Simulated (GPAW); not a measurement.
## A self-consistent single point of MoTe2 (P1, 6 atoms in the cell) with GPAW

Level of theory: PBE, GPAW PAW datasets PBE (gpaw-data 1.0.1) (plane waves; GPAW).

This input was run:

```python
from ase import Atoms
from ase.units import GPa
from gpaw import GPAW

atoms = Atoms(['Te', 'Te', 'Te', 'Te', 'Mo', 'Mo'],
              cell=[[1.760000, -3.048409, 0.000000],
                    [1.760000, 3.048409, 0.000000],
                    [0.000000, 0.000000, 13.960000]],
              positions=[[1.730751, 0.926506, 12.251631],
                         [1.829106, -0.996534, 5.357164],
                         [1.771243, -1.032124, 1.727983],
                         [1.678494, 0.997927, 8.677424],
                         [1.709875, 0.994556, 3.466575],
                         [1.840532, -0.890334, 10.399237]],
              pbc=True)

calc = GPAW(mode={'name': 'pw', 'ecut': 600},
            xc='PBE',
            kpts=(5, 5, 1),
            occupations={'name': 'fermi-dirac', 'width': 0.01},
            nbands=-6,
            convergence={'density': 1e-05, 'energy': 1e-05, 'bands': -4},
            symmetry={'symmorphic': False, 'tolerance': 0.0005},
            maxiter=120,
            txt='-')

atoms.calc = calc

energy = atoms.get_potential_energy()
print('Energy (eV):', round(energy, 6))
forces = atoms.get_forces()
print('Forces (eV/Ang):')
print(forces.round(5))
stress = atoms.get_stress()
print('Stress (GPa, Voigt):', (stress / GPa).round(4))
```

Log, with long lists cut:

```
Input parameters:
  convergence: {bands: -4,
                density: 1e-05,
                energy: 1e-05}
  kpts: [5 5 1]
  maxiter: 120
  mode: {ecut: 600,
         name: pw}
  nbands: -6
  occupations: {name: fermi-dirac,
                width: 0.01}
  symmetry: {symmorphic: False,
             tolerance: 0.0005}
  xc: PBE

species:
  Te:
    name: Tellurium
    Z: 52.0
    valence: 6
    core: 46
    charge: 0.0
    file: Te.PBE.gz

    # Using partial waves for Te as LCAO basis

  Mo:
    name: Molybdenum
    Z: 42.0
    valence: 14
    core: 28
    charge: 0.0
    file: Mo.PBE.gz

    # Using partial waves for Mo as LCAO basis

Reference energy: -959430.878998  # eV

Spin-paired calculation

Convergence criteria:
 Maximum [total energy] change in last 3 cyles: 1e-05 eV / valence electron
 Maximum integral of absolute [dens]ity change: 1e-05 electrons / valence electron
 Maximum integral of absolute [eigenst]ate change: 4e-08 eV^2 / valence electron
 Maximum number of scf [iter]ations: 120

Symmetries present (total): 1
Symmetries with fractional translations: 0
25 k-points: 5 x 5 x 1 Monkhorst-Pack grid
13 k-points in the irreducible part of the Brillouin zone
       k-points in crystal coordinates                weights
   0:     0.00000000    0.00000000    0.00000000          1/25
   1:     0.00000000    0.20000000    0.00000000          2/25
   2:     0.00000000    0.40000000    0.00000000          2/25
   [... 7 lines left out ...]
          ...
  12:     0.40000000    0.40000000    0.00000000          2/25

Wave functions: Plane wave expansion
  Cutoff energy: 600.000 eV
  Number of coefficients (min, max): 4957, 5019
  Pulay-stress correction: 0.000000 eV/Ang^3 (de/decut=0.000000)

Occupation numbers: Fermi-Dirac:
  width: 0.0100  # eV

Eigensolver

Densities:
  Coarse grid: 20*20*80 grid
  Fine grid: 40*40*160 grid
  Total Charge: 0.000000

Density mixing:
  Method: separate
  Backend: pulay
  Linear mixing parameter: 0.05
  old densities: 5
  Damping of long wavelength oscillations: 50

Hamiltonian:
  XC and Coulomb potentials evaluated on a 40*40*160 grid
  External potential:
    NoExternalPotential

XC parameters: PBE with 2 nearest neighbor stencil

Number of atoms: 6
Number of atomic orbitals: 42
Number of bands in calculation: 32
Number of valence electrons: 52
Bands to converge: 28

Density initialized from atomic densities
  32 bands from LCAO basis set

Atomic positions and initial magnetic moments

Positions:
   0 Te     1.730751    0.926506   12.251631    ( 0.0000,  0.0000,  0.0000)
   1 Te     1.829106   -0.996534    5.357164    ( 0.0000,  0.0000,  0.0000)
   2 Te     1.771243   -1.032124    1.727983    ( 0.0000,  0.0000,  0.0000)
   3 Te     1.678494    0.997927    8.677424    ( 0.0000,  0.0000,  0.0000)
   4 Mo     1.709875    0.994556    3.466575    ( 0.0000,  0.0000,  0.0000)
   5 Mo     1.840532   -0.890334   10.399237    ( 0.0000,  0.0000,  0.0000)

Unit cell:
           periodic     x           y           z      points  spacing
  1. axis:    yes    1.760000   -3.048409    0.000000    20     0.1524
  2. axis:    yes    1.760000    3.048409    0.000000    20     0.1524
  3. axis:    yes    0.000000    0.000000   13.960000    80     0.1745

  Lengths:   3.520000   3.520000  13.960000
  Angles:   90.000000  90.000000 119.999993

Effective grid spacing dv^(1/3) = 0.1673

     iter     time        total  log10-change:
                         energy   eigst   dens
iter:   1 --:--:--   -37.659865   +0.43
iter:   2 --:--:--   -37.443711   -0.56  -1.19
iter:   3 --:--:--   -36.901028   -1.25  -1.20
iter:   4 --:--:--   -36.479388   -1.22  -1.27
iter:   5 --:--:--   -36.520253   -1.56  -1.48
iter:   6 --:--:--   -36.677964   -1.31  -1.71
iter:   7 --:--:--   -36.412981   -1.71  -1.70
iter:   8 --:--:--   -36.413162   -2.42  -2.34
iter:   9 --:--:--   -36.412978c  -3.17  -2.43
iter:  10 --:--:--   -36.410236   -3.59  -2.63
iter:  11 --:--:--   -36.410208   -4.11  -2.74
iter:  12 --:--:--   -36.410122c  -4.67  -2.84
iter:  13 --:--:--   -36.409948c  -4.50  -2.90
iter:  14 --:--:--   -36.409762c  -4.69  -2.99
iter:  15 --:--:--   -36.409776c  -4.56  -3.26
iter:  16 --:--:--   -36.409737c  -5.71  -3.37
iter:  17 --:--:--   -36.409719c  -5.61  -3.43
iter:  18 --:--:--   -36.409715c  -5.89  -3.54
iter:  19 --:--:--   -36.409699c  -5.58  -3.77
iter:  20 --:--:--   -36.409699c  -6.93  -4.16
iter:  21 --:--:--   -36.409702c  -6.21  -4.22
iter:  22 --:--:--   -36.409699c  -6.95  -4.22
iter:  23 --:--:--   -36.409698c  -7.10  -4.47
iter:  24 --:--:--   -36.409698c  -7.72c -4.60
iter:  25 --:--:--   -36.409698c  -7.97c -4.83
iter:  26 --:--:--   -36.409698c  -8.61c -4.93
iter:  27 --:--:--   -36.409698c  -8.62c -5.01c

Converged after 27 iterations.

Dipole moment: (-0.045044, -0.077888, 0.117458) |e|*Ang

Energy contributions relative to reference atoms: (reference = -959430.878998)

Kinetic:        +24.928843
Potential:      -30.362110
External:        +0.000000
XC:             -30.786977
Entropy (-ST):   -0.000000
Local:           -0.189454
SIC:             +0.000000
--------------------------
Free energy:    -36.409698
Extrapolated:   -36.409698

Showing only first 2 kpts
 Kpt  Band  Eigenvalues  Occupancy
  0    24      7.98736    2.00000
  0    25      8.15853    2.00000
  0    26     10.38148    0.00000
  0    27     10.77211    0.00000

  1    24      7.65517    2.00000
  1    25      7.76641    2.00000
  1    26      9.62556    0.00000
  1    27      9.75977    0.00000

Fermi level: 8.37302

Gap: 0.632 eV
Transition (v -> c):
  (s=0, k=0, n=25, [0.00, 0.00, 0.00]) -> (s=0, k=3, n=26, [0.20, -0.40, 0.00])
Direct/indirect transitions are different
Direct gap: 1.146 eV
Transition at: (s=0, k=6, n=25, [0.20, 0.20, 0.00])
Energy (eV): -36.409698

Forces in eV/Ang:
  0 Te    0.58396    1.39144    0.08184
  1 Te   -0.63553   -0.19048   -0.71387
  2 Te   -0.50855   -0.05080   -0.80367
  3 Te    1.12526    1.10587   -1.41503
  4 Mo    1.13859    0.25476    1.47116
  5 Mo   -1.70375   -2.51093    1.37919

Stress tensor:
    -0.009284     0.011705     0.007128
     0.011705    -0.028392    -0.002471
     0.007128    -0.002471    -0.033076
Stress (GPa, Voigt): [-1.4875 -4.549  -5.2994 -0.3959  1.142   1.8753]
```

The run converged in 27 iterations. GPAW prints stress with tension positive.

The starting cell has typed, rounded lattice constants, without a prior relaxation at this level. Its atoms were displaced at random from the sites of space group no. 194. Spin-orbit coupling is off. With a pressure of about 4 GPa the cell is away from its equilibrium volume at this level. Forces in this geometry exceed 1 eV/Å.

Cost on one core of a shared machine: roughly 90 s.
